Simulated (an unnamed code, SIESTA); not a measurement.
## One structure in several programs: HfMg6Sb (Amm2, 8 atoms in the cell)

Self-consistent single point.

```
HfMg6Sb
1.0
    5.41868     0.00000     0.00000
    0.00000     3.09108     5.68682
    0.00000    -3.09108     5.68682
Mg Hf Sb
6 1 1
Direct
  0.50000   0.66948   0.16530
  0.50000   0.16530   0.66948
  0.00000   0.82461   0.33837
  0.00000   0.33837   0.82461
  0.00000   0.33535   0.33535
  0.00000   0.83017   0.83017
  0.50000   0.66934   0.66934
  0.50000   0.16736   0.16736
```

Shared settings, as the unnamed code writes them: kpoints.mp_grid.grid = 3 3 3; magnetization.spin_orbit = true; scf.occupations.method = fermi_dirac; scf.occupations.width = 0.1 eV. Potentials and cutoffs stand in the table.

```
code                                                                                                                                                               model  pressure (GPa)  largest force (eV/Å)       cutoff
------  ----------------------------------------------------------------------------------------------------------------------------------------------------------------  --------------  --------------------  -----------
unnamed                                                                                                         PBEsol with spin-orbit coupling, PAW files made with PBE           -3.74                 0.097      default
SIESTA  GGA PBEsol with spin-orbit coupling, numerical atomic orbitals DZP, PseudoDojo PBEsol fully relativistic norm-conserving potentials (rewritten from UPF to PSML)               –                 0.113  grid 350 Ry
```

Size of the force on each atom (eV/Å): Sizes of forces hide their directions.

| code | Mg1 | Mg2 | Mg3 | Mg4 | Mg5 | Mg6 | Hf7 | Sb8 |
|---|---|---|---|---|---|---|---|---|
| unnamed code | 0.036 | 0.036 | 0.097 | 0.097 | 0.017 | 0.081 | 0.008 | 0.027 |
| SIESTA | 0.060 | 0.060 | 0.025 | 0.025 | 0.055 | 0.113 | 0.003 | 0.080 |

A dash marks a value that a program does not give, or that is left out as unsure.

The spread over the programs that give each value: largest force within 0.016 eV/Å. This is no agreement atom by atom: the largest force is on Mg3 and Mg4 in the unnamed code but on Mg6 in SIESTA, and on Mg3 the two give 0.097 and 0.025 eV/Å.

SIESTA uses small atom-centred bases, whose incompleteness enters pressures, forces and empty levels differently from a plane-wave cutoff.

The shared mesh is coarse (it stands for a supercell whose shortest vector is 16 Å), so the values are not converged in it.

The starting cell comes from a database of computed structures (which also holds hypothetical and non-ambient phases and stackings), without a prior relaxation at this level. Its lattice was rescaled by a random factor within 2.5 % of one.

Left out of this page: Elk (with a known weakness of the program).

Keys are those of the unnamed code.
